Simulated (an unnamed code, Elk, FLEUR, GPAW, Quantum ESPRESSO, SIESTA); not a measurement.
**V3Ge (Pm-3n, 8 atoms in the cell) computed with different codes at matched settings**

Self-consistent single point, at a second geometry (lattice scaled by 0.98). First geometry:

```yaml
crystal:
  lattice:
    - [4.78711, 0.00000, 0.00000]
    - [0.00000, 4.78711, 0.00000]
    - [0.00000, 0.00000, 4.78711]
  atoms:
    - { symbol: V, position: [0.50000, 0.25000, 0.00000], spin: 2.0 }
    - { symbol: V, position: [0.50000, 0.75000, 0.00000], spin: 2.0 }
    - { symbol: V, position: [0.25000, 0.00000, 0.50000], spin: 2.0 }
    - { symbol: V, position: [0.75000, 0.00000, 0.50000], spin: 2.0 }
    - { symbol: V, position: [0.00000, 0.50000, 0.25000], spin: 2.0 }
    - { symbol: V, position: [0.00000, 0.50000, 0.75000], spin: 2.0 }
    - { symbol: Ge, position: [0.50000, 0.50000, 0.50000] }
    - { symbol: Ge, position: [0.00000, 0.00000, 0.00000] }
```
(The spins are starting values, not results.)

Shared settings, as the unnamed code writes them: kpoints.mp_grid.grid = 3 3 3; scf.occupations.method = gaussian; scf.occupations.width = 0.136 eV. Potentials and cutoffs stand in the table.

```json
[
 {"code": "SIESTA", "model": "GGA PBEsol, numerical atomic orbitals DZP, PseudoDojo PBEsol standard norm-conserving potentials (rewritten from UPF to PSML)", "ΔF from the first geometry (meV/atom)": "-34.1", "pressure (GPa)": "-0.96", "size of the net moment (μB/atom)": "0.20", "cutoff": "grid 350 Ry"},
 {"code": "FLEUR", "model": "PBEsol, all-electron FLAPW (FLEUR), scalar-relativistic valence", "ΔF from the first geometry (meV/atom)": "–", "pressure (GPa)": "–", "size of the net moment (μB/atom)": "0.16", "cutoff": "Kmax 3.9 1/bohr"},
 {"code": "Quantum ESPRESSO", "model": "PBEsol, PseudoDojo standard norm-conserving (PBESOL) pseudopotentials", "ΔF from the first geometry (meV/atom)": "-21.9", "pressure (GPa)": "1.42", "size of the net moment (μB/atom)": "0.19", "cutoff": "85 Ry"},
 {"code": "GPAW", "model": "PBEsol, GPAW PAW datasets PBEsol (made by gpaw-setup)", "ΔF from the first geometry (meV/atom)": "-14.8", "pressure (GPa)": "2.99", "size of the net moment (μB/atom)": "0.15", "cutoff": "850 eV"},
 {"code": "unnamed code", "model": "PBEsol, PAW files made with PBE", "ΔF from the first geometry (meV/atom)": "-22.3", "pressure (GPa)": "1.16", "size of the net moment (μB/atom)": "0.16", "cutoff": "420 eV"},
 {"code": "Elk", "model": "PBEsol, all-electron FP-LAPW, Elk's shipped species files, APW+lo basis with extra local orbitals", "ΔF from the first geometry (meV/atom)": "–", "pressure (GPa)": "–", "size of the net moment (μB/atom)": "0.12", "cutoff": "rgkmax 7.5"}
]
```

A dash marks a value that a program does not give, or that is left out as unsure.

All programs started from parallel moments on V, which shrank to a small part of their start. Real V3Ge is a non-magnetic metal that superconducts at low temperature, so the small net moment left on this coarse mesh should not be read as a property of the material. No non-magnetic run is shown for comparison.

The spread over the programs that give each value: ΔF from the first geometry within 19.3 meV/atom; pressure within 3.95 GPa; size of the net moment within 0.08 μB/atom.

SIESTA uses small atom-centred bases, whose incompleteness enters pressures, forces and empty levels differently from a plane-wave cutoff. FLEUR and Elk treat all electrons, but the usual bases taken here (sphere radii, linearisation, local orbitals, empty states) were not tested for convergence, so the values are no reference for the others. The unnamed code's pressure is given at a fixed set of plane waves, as the other plane-wave codes print theirs; with its correction for the finite basis it is 1.34 GPa. In the pressure, SIESTA (by 2.38) and GPAW (by 1.57) lie more than 1 GPa from the median of the plane-wave programs.

The shared mesh is coarse (it stands for a supercell whose shortest vector is 14 Å), so the values are not converged in it.

The starting cell comes from a database of computed structures (which also holds hypothetical and non-ambient phases and stackings), without a prior relaxation at this level. Its lattice was rescaled by a random factor within 2.5 % of one. For this run, on top of that: lattice scaled by 0.98.

Keys are those of the unnamed code.
